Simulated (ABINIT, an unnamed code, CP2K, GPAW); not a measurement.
**MoS₂ monolayer (P-6m2, 3 atoms in the cell, with vacuum along c) computed with different codes at matched settings**

Self-consistent single point.

```
MoS2
1.0
    3.14497     0.00000     0.00000
   -1.57248     2.72362     0.00000
    0.00000     0.00000    17.12138
Mo S
1 2
Cartesian
  0.00000   0.00000   0.00000
  0.00000   1.81575   1.53219
  0.00000   1.81575  15.58919
```

Shared settings, as the unnamed code writes them: kpoints.mp_grid.grid = 6 6 1; scf.occupations.method = fixed. Potentials and cutoffs stand in the table.

```
code                                                                         model  pressure (GPa)  largest force (eV/Å)  gap on the mesh (eV)       cutoff
------  --------------------------------------------------------------------------  --------------  --------------------  --------------------  -----------
unnamed                                            PBEsol, PAW files made with PBE            0.85                 0.503                 1.673      30.9 Ry
ABINIT                          PBEsol, PAW (JTH v2.0 PBE PAW, files made for PBE)            0.98                 0.537                 1.686       571 eV
CP2K    PBEsol, GPW, DZVP-MOLOPT-SR-GTH basis, GTH-PBE potentials (GTH_POTENTIALS)            1.42                 0.718                 1.600  grid 500 Ry
GPAW                         PBEsol, GPAW PAW datasets PBEsol (made by gpaw-setup)            0.80                 0.495                 1.657       600 eV
```

Gaps are read on the mesh. Pressures are averaged over the whole cell, vacuum included, so they depend on its height and aren't those of bulk MoS₂.

The spread over the programs that give each value: pressure within 0.62 GPa; largest force within 0.223 eV/Å; gap on the mesh within 0.086 eV.

CP2K uses small atom-centred bases, whose incompleteness enters pressures, forces and empty levels differently from a plane-wave cutoff. The unnamed code's pressure is given at a fixed set of plane waves, as the other plane-wave codes print theirs. In the force vectors, CP2K (by 0.215) lies more than 0.08 eV/Å from the median of the plane-wave programs.

The starting cell comes from a database of computed structures (which also holds hypothetical and non-ambient phases and stackings), without a prior relaxation at this level. Its lattice was rescaled by a random factor within 2.5 % of one.

Keys are those of the unnamed code.
